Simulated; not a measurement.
The parent structure is GaN in the wurtzite structure (space group P6_3mc, No. 186; a = 3.1827 Å, c = 5.1857 Å).

The change: every Ga is replaced by As, then cell and atoms are relaxed.

Levels (PAW, earlier PAW set): PBEsol (420 eV, without spin-orbit coupling); r2SCAN (500 eV, scalar-relativistic without spin-orbit coupling).

The geometry is relaxed with PBEsol.

| Item | Value |
|---|---|
| PBEsol gap character | indirect, M–K (67 % along) → k = (0.100, 0.100, 0) in the run's primitive reciprocal basis |
| PBEsol lowest conduction level above the VBM at special points | Γ 0.57 eV; K 1.51 eV; A 1.65 eV; H 1.66 eV |
| PBEsol pressure | 0.00 GPa |

Problem. How does going to r2SCAN change the gap character, lowest conduction level above the VBM at special points and pressure?

Solution. The gap character remains indirect, M–K (67 % along) → k = (0.100, 0.100, 0) in the run's primitive reciprocal basis; the lowest conduction level above the VBM at special points goes from Γ 0.57 eV; K 1.51 eV; A 1.65 eV; H 1.66 eV to Γ 0.59 eV; K 1.72 eV; A 1.76 eV; H 1.78 eV; the pressure goes from zero to 1.57 GPa.

Single points use the geometry relaxed with PBEsol. Their cutoffs differ, which shifts pressures a little. Stability against distortions was not tested. As relaxed here, AsN is a hypothetical phase, not in the database extracts checked. AsN changed shape or symmetry markedly on relaxing and may have left the parent's structure type.
